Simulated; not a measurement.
Consider the strain energy of AlAs, cell A over cell B. The value is E(A) − E(B), in meV per atom.

A: AlAs (wurtzite, P6₃mc), 4 atoms in the cell, strained: lattice held at the given values; this is a cell whose start was taken from, or built on, an entry of a structure database, and that this text hasn't matched to a measured one, k-point mesh 9×9×5 on the run's own vectors.
```yaml
crystal:
  lattice:
    - [3.84229, 0.00000, 0.00000]
    - [-1.92115, 3.32752, 0.00000]
    - [0.00000, 0.00000, 6.70936]
  atoms:
    - { symbol: Al, position: [0.33333, 0.66667, 0.00586] }
    - { symbol: Al, position: [0.66667, 0.33333, 0.50586] }
    - { symbol: As, position: [0.33333, 0.66667, 0.37014] }
    - { symbol: As, position: [0.66667, 0.33333, 0.87014] }
```

B: AlAs (wurtzite, P6₃mc), 4 atoms in the cell, strained: lattice held at the given values; this is a cell whose start was taken from, or built on, an entry of a structure database, and that this text hasn't matched to a measured one, k-point mesh 9×9×5 on the run's own vectors.
```xyz
4
Lattice="4.0024 0.0000 0.0000 -2.0012 3.4662 0.0000 0.0000 0.0000 6.5778" Properties=species:S:1:pos:R:3 pbc="T T T"
Al     0.0000     2.3108     0.0049
Al     2.0012     1.1554     3.2938
As     0.0000     2.3108     2.4683
As     2.0012     1.1554     5.7572
```

All numbers come from an electronic-structure code, plane waves with PAW, its PAW set soft_1, cutoff 420 eV. The structures are at rest with PBE, within the held lattices; other levels are single points on them. HSE06 runs on coarser k-point meshes, mended by the PBE difference between the two meshes. Neutral cells; Fermi-Dirac smearing of at most 0.05 eV in the solids, energies taken to zero width. The lattices are those relaxed with PBE or held as stated, so at other levels the solids can be strained, which adds to the spread. A dispersion term (D3(BJ), or D4 for r2SCAN) was computed beside these levels and is taken off wherever the name lacks it. Space groups of crystals are read within 0.01 Å. Nuclei at rest; no vibrational terms.

### Question
Give the value at the level PBE.

### Answer
58 meV/atom for A less B, so AlAs (wurtzite, P6₃mc) (B) lies lower.

### Question
How does the value move with the functional?

### Answer
| Method | value (meV/atom) | less PBE |
|---|---|---|
| HSE06 | 46 | -12 |

The levels shown span 12 meV/atom, from HSE06 (46) to PBE (58).
